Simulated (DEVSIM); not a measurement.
Device: TiN/AlN/p-GaSb capacitor, at 300 K.

| layer (left to right) | material | thickness (nm) | Na (cm⁻³) |
|---|---|---|---|
| 1 | AlN | 2.30 | - |
| 2 | GaSb | 760 | 6.2e17 |

Metal gate on the left, work function 4.7 eV. Fixed charge at the semiconductor interface -1.1e10 cm⁻² (in units of +e); no interface traps.

Constants are typed, rounded textbook-type inputs, not results; the design itself was drawn at random and stands for no fabricated device. Values at 300 K; Nc and Nv go as T^1.5, mobilities as T to minus their exponent, the gap by Varshni's rule with the affinity fixed.

| parameter | AlN | GaSb |
|---|---|---|
| gap (eV) | 6.1 | 0.726 |
| affinity (eV) | 1.9 | 4.06 |
| permittivity | 8.5 | 15.7 |
| Nc (cm⁻³) | - | 2.1e17 |
| Nv (cm⁻³) | - | 1.8e19 |
| Varshni α (eV/K) | - | 0.00042 |
| Varshni β (K) | - | 140 |

DEVSIM, 1D Poisson equation in equilibrium, Boltzmann statistics, complete ionisation; no quantum confinement or tunnelling. Metal contacts follow the ideal Schottky-Mott rule: no Fermi-level pinning, no interface dipoles.

The temperature was swept, all else fixed.

```json
[
 {"temperature (K)": "250", "minimum of the low-frequency capacitance (μF/cm²)": "0.313", "flat-band voltage (V)": "-0.04"},
 {"temperature (K)": "300", "minimum of the low-frequency capacitance (μF/cm²)": "0.328", "flat-band voltage (V)": "0.00"},
 {"temperature (K)": "350", "minimum of the low-frequency capacitance (μF/cm²)": "0.348", "flat-band voltage (V)": "0.04"},
 {"temperature (K)": "400", "minimum of the low-frequency capacitance (μF/cm²)": "0.368", "flat-band voltage (V)": "0.08"},
 {"temperature (K)": "450", "minimum of the low-frequency capacitance (μF/cm²)": "0.394", "flat-band voltage (V)": "0.13"},
 {"temperature (K)": "500", "minimum of the low-frequency capacitance (μF/cm²)": "0.428", "flat-band voltage (V)": "0.17"}
]
```

From the first row to the last the minimum of the low-frequency capacitance goes from 0.313 to 0.428. From the first row to the last the flat-band voltage goes from -0.04 to 0.17.
